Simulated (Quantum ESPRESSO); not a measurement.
Worked example: self-consistent single point of LaN (Fm-3m, 2 atoms in the cell) in Quantum ESPRESSO.

Level of theory: Wu-Cohen GGA, SSSP 1.1.2 efficiency (PBE) pseudopotentials (plane waves; Quantum ESPRESSO 7.5).

```
CELL_PARAMETERS angstrom
      0.00000     2.64500     2.64500
      2.64500     0.00000     2.64500
      2.64500     2.64500     0.00000
ATOMIC_POSITIONS crystal
  La 0.00000 0.00000 0.00000
  N  0.50000 0.50000 0.50000
```

Reference input (self-consistent single point, DFT, PBEsol, plane waves, SSSP 1.1.2 efficiency (PBE) pseudopotentials): ecutwfc = 50 Ry; ecutrho = 400 Ry; occupations = smearing; smearing = methfessel-paxton; degauss = 0.0147 Ry; input_dft = pbesol; potentials = {La: La.GGA-PBE-paw-v1.0.UPF, N: N.pbe-n-radius_5.UPF}; K_POINTS = automatic 11 11 11 0 0 0; conv_thr = 1e-09 Ry. This run's input differs from it in these lines:

```diff
@@ -17,3 +17,3 @@
   degauss = 0.0147
-  input_dft = 'pbesol'
+  input_dft = 'wc'
 /
```

The program printed (abridged):

```
     Self-consistent Calculation

     iteration #  1     ecut=    50.00 Ry     beta= 0.70

     total energy              =    -476.46746404 Ry
     estimated scf accuracy    <       0.76615032 Ry

     iteration #  2     ecut=    50.00 Ry     beta= 0.70

     total energy              =    -476.38602283 Ry
     estimated scf accuracy    <       3.41706904 Ry

     iteration #  3     ecut=    50.00 Ry     beta= 0.70

     total energy              =    -476.87613357 Ry
     estimated scf accuracy    <       0.03519676 Ry

   [... 14 blocks of this kind left out ...]

     iteration # 18     ecut=    50.00 Ry     beta= 0.70

     total energy              =    -476.90721890 Ry
     estimated scf accuracy    <          6.7E-09 Ry

     iteration # 19     ecut=    50.00 Ry     beta= 0.70
     c_bands:  1 eigenvalues not converged
     End of self-consistent calculation

     the Fermi energy is    11.6817 ev

!    total energy              =    -476.90721890 Ry
     estimated scf accuracy    <          1.3E-10 Ry
     smearing contrib. (-TS)   =       0.00014466 Ry
     internal energy E=F+TS    =    -476.90736356 Ry

     convergence has been achieved in  19 iterations

     Forces acting on atoms (cartesian axes, Ry/au):

     atom    1 type  1   force =     0.00000000    0.00000000    0.00000000
     atom    2 type  2   force =     0.00000000    0.00000000    0.00000000

     Total force =     0.000000     Total SCF correction =     0.000000

          total   stress  (Ry/bohr**3)                   (kbar)     P=      -20.57
  -0.00013981   0.00000000   0.00000000          -20.57        0.00        0.00
   0.00000000  -0.00013981   0.00000000            0.00      -20.57        0.00
   0.00000000   0.00000000  -0.00013981            0.00        0.00      -20.57

   JOB DONE.
```

The run converged in 19 iterations. Against the reference run the pressure goes from -2.33 to -2.06 GPa.

The starting cell comes from a database of published, mostly measured structures (it also holds non-ambient and calculated ones), without a prior relaxation at this level.

Cost on one core of a shared machine: roughly 2 min.
